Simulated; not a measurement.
What pressure 15 GPa does to Fe2Si

Base system: Fe2Si (space group P-3m1, No. 164; a = 3.9057 Å, c = 4.8240 Å; ferrimagnetic).

Modification: a hydrostatic pressure of 15 GPa.

Calculations: r2SCAN, spin-orbit coupling left out, earlier PAW set. Γ-centred 14×14×10 mesh, Fermi–Dirac width 0.05 eV.

```csv
quantity,base,changed,shift
volume per atom,10.62 Å³,9.99 Å³,-0.63 Å³
lattice parameter a,3.906 Å,3.830 Å,-0.076 Å
c/a ratio,1.235,1.232,-0.003
shortest interatomic distance,2.352 Å,2.315 Å,-0.037 Å
enthalpy H = E + PV relative to the base's energy,–,+0.96 eV/atom,–
band gap,zero,zero,–
magnetic state,ferrimagnetic,ferrimagnetic,–
moment of the antiparallel Fe site,-0.75 μB,-0.23 μB,–
largest site moment,2.77 μB,2.73 μB,-0.04 μB
```

Final structure:

```yaml
crystal:
  lattice:
    - [3.83000, 0.00000, 0.00000]
    - [-1.91500, 3.31688, 0.00000]
    - [0.00000, 0.00000, 4.71742]
  atoms:
    - { symbol: Fe, position: [0.33333, 0.66667, 0.67749] }
    - { symbol: Fe, position: [0.66667, 0.33333, 0.32251] }
    - { symbol: Fe, position: [0.00000, 0.00000, 0.50000] }
    - { symbol: Fe, position: [0.00000, 0.00000, 0.00000] }
    - { symbol: Si, position: [0.66667, 0.33333, 0.82269] }
    - { symbol: Si, position: [0.33333, 0.66667, 0.17731] }
```

The magnetic state is the one reached from the starting moments; the real material's order can differ, and small cells can't hold many antiferromagnetic ones. Load acts through the strain it causes; cell and atoms are relaxed under it. Whether these cells are dynamically stable was not tested. Competing high-pressure phases were not computed. Starting moments died away, wholly or in part, for the base; another magnetic solution may exist.
